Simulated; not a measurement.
# Effect of Ir → P on IrO2

Consider IrO₂ in the rutile structure (space group P4_2/mnm, No. 136; a = 4.529 Å, c = 3.180 Å).

The change: every Ir is replaced by P; the structure is relaxed again.

Computed with PBE, scalar-relativistic without spin-orbit coupling, earlier PAW set. Settings: 10×10×16 k-points, 0.05 eV Fermi–Dirac smearing, for the changed cell.

The density falls by 7.767 g/cm³ to 3.65 g/cm³ and the lattice parameter a drops by 0.0395 Å, from 4.529 Å to 4.490 Å. The c/a ratio shrinks by 0.0685 to 0.634 and the space group is still P4_2/mnm (No. 136). The band gap stays zero.

Cost of the whole job for the changed cell (relaxation, final SCF and bands): very roughly 3 core-minutes.

No phonon test of stability was made. As relaxed here, PO2 is a hypothetical phase, not in the database extracts checked. No Hubbard U is applied, and correlation can decide whether such a compound is a metal. All final runs are without spin polarisation.
